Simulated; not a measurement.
# (B,Al)N: Al₃B₅N₈

A 32-atom cell of (B,Al)N started in the wurtzite structure, site fractions B 0.625, Al 0.375, short-range order +0.29 in the first shell of the mixed sites (0 is random, a negative value favours unlike neighbours), space group Pm at the end.

The mixing enthalpy is taken against the end members in the wurtzite type (which need not be the stable form of BN), relaxed in the same cell and mesh.

Computed with PBE (plane waves to 420 eV, PAW). Scalar-relativistic, without spin–orbit coupling; PBE gaps are too small against experiment. Its k-point mesh 4×4×2, Fermi–Dirac width 0.01 eV.

- volume per atom: 7.70 Å³
- B–N bonds: 1.653 Å on average, from 1.523 to 1.755 (40)
- Al–N bonds: 1.814 Å on average, from 1.771 to 1.913 (24)
- mixing enthalpy per site of the mixed sublattice: 689 meV
- departure of the mean lattice parameter from Vegard's line: +0.8 %
- PBE gap over the mesh and listed points off it: 3.91 eV

```xyz
32
Lattice="5.5807 -0.0173 -0.0074 -2.8054 4.8244 0.0074 -0.0121 0.0070 9.1649" Properties=species:S:1:pos:R:3 pbc="T T T"
B     -0.0235     1.6159     0.1434
Al     0.0140     1.5943     4.4826
B     -1.4207     4.0250     0.0859
Al    -1.4276     4.0290     4.5302
B      2.7723     1.6041     0.0786
Al     2.7654     1.6081     4.5229
B      1.3642     4.0195     0.1434
Al     1.4017     3.9978     4.4826
B      1.3891     0.8004     2.2006
B      1.3659     0.8137     6.9870
B     -0.0177     3.2149     2.2207
Al     0.0057     3.2014     7.0224
B      4.1753     0.7941     2.2133
Al     4.1987     0.7806     7.0150
B      2.7767     3.2039     2.2006
B      2.7536     3.2173     6.9870
N     -0.0042     1.6047     1.6976
N      0.1369     1.5233     6.3496
N     -1.4322     4.0316     1.6589
N     -1.5121     4.0777     6.4409
N      2.7609     1.6107     1.6516
N      2.6809     1.6569     6.4336
N      1.3835     4.0083     1.6976
N      1.5246     3.9269     6.3496
N      1.4000     0.7941     3.7233
N      1.3750     0.8085     8.6552
N     -0.0284     3.2211     3.7592
N     -0.0306     3.2224     8.8453
N      4.1647     0.8002     3.7518
N      4.1624     0.8015     8.8379
N      2.7877     3.1976     3.7233
N      2.7627     3.2120     8.6552
```
